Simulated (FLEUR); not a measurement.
Several settings converged on GaAs (R3m, 2 atoms in the cell)

```yaml
crystal:
  lattice:
    - [0.00000, 2.83913, 2.83913]
    - [2.83913, 0.00000, 2.83913]
    - [2.83913, 2.83913, 0.00000]
  atoms:
    - { symbol: Ga, position: [0.00508, 0.00508, 0.00508] }
    - { symbol: As, position: [0.25000, 0.25000, 0.25000] }
```

Base method: PBEsol, all-electron FLAPW (FLEUR), scalar-relativistic valence.

Base settings: Kmax = 3.8 1/bohr; GmaxXC = 13.3 1/bohr; xcFunctional = PBEs; jspins = 1; l_soc = F; mode = hist; fermiSmearingEnergy = 0.00073499 Htr; mesh (inpgen div1-3) = 3 3 3; inpgen gamma flag = false; Gmax = 13.3 1/bohr.

**Shifted k-point meshes**

Only quantities that move along the ladder and can be compared are tabulated.

```tsv
kpt_div	free energy less the last step's (meV/atom)	largest difference of a force vector from the last step's (eV/Å)
2 2 2	79.92	0.627
4 4 4	0.47	0.014
6 6 6	0.37	0.010
8 8 8	-0.22	0.006
10 10 10	0.19	0.003
14 14 14	-0.04	0.001
18 18 18	-0.02	0.000
20 20 20	0.00	0.000
```

Coarsest kpt_div that holds the free energy within 5 meV/atom of the last step, with all finer ones: 4 4 4; the step before is off by 80 meV/atom.

Coarsest kpt_div that holds the forces within 0.02 eV/Å of the last step, with all finer ones: 4 4 4; the step before is off by 0.63 eV/Å.

**The width of Fermi-Dirac smearing**

The mesh stays at the base's, so the ladder's end is converged at best in this setting alone.

Only quantities that move along the ladder and can be compared are tabulated; the gap is left out on so coarse a mesh.

| fermiSmearingEnergy | free energy less the last step's (meV/atom) | largest difference of a force vector from the last step's (eV/Å) |
|---|---|---|
| 0.0367493 Htr | -593.02 | 0.110 |
| 0.0183747 Htr | -108.16 | 0.061 |
| 0.00734986 Htr | -8.66 | 0.013 |
| 0.00367493 Htr | 0.00 | 0.000 |

Widest fermiSmearingEnergy that holds the forces within 0.02 eV/Å: not settled: the last two steps still differ by 0.013 eV/Å, over half the tolerance, so the ladder does not show it.

Widest fermiSmearingEnergy that holds the free energy within 5 meV/atom: not settled: the last two steps still differ by 8.7 meV/atom, over half the tolerance, so the ladder does not show it.

On the base run: the starting cell has typed, rounded lattice constants, without a prior relaxation at this level. Its lattice was rescaled by up to half a per cent. One atom was moved a little off its site on purpose. Values depend on the basis (sphere radii, cutoffs, local orbitals), which need not be converged.
